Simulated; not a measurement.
CuCl has the cubic space group F-43m (No. 216), the zinc blende structure, Pearson symbol cF8. Cell: a = b = c = 5.2900 Å, α = β = γ = 90.00°. Cu on 4a has 4 Cl at 2.291 Å (tetrahedral). Cl on 4d has 4 Cu at 2.291 Å (tetrahedral). (Neighbours: up to the widest gap in distance over summed covalent radii, below 1.35, at either atom; cation-cation and far metal-metal contacts left out.)
(The calculation used a cell of 2 atoms; values per cell refer to that cell.)

Levels: band masses from PBEsol, rigid bands; dielectric response from the program with LDA.

Question: How strongly do carriers couple to polar optical modes here, and what mobility does that allow at 300 K?

Answer: electrons: mass 0.23 mₑ, α = 0.45, about 400 cm²/(V·s) by the iterated Boltzmann equation for weak coupling (ε∞ 5.6, static ε 7.3, LO 27 meV).

Model: isotropic Fröhlich coupling of one parabolic band to one effective longitudinal optical (LO) phonon, from the dielectric constants and phonon modes at the zone centre, chosen so that α equals the sum over the polar modes. Acoustic, nonpolar, intervalley and impurity scattering are left out, and they lower the mobility further; with several valleys or bands the averaged mass is a rough stand-in. Semilocal functionals miss most of CuCl's gap (PBEsol gives only 0.56 eV), which makes the electron mass too light and ε∞ much too high. The real coupling is therefore clearly stronger than this α, and the real mobility well below this figure.
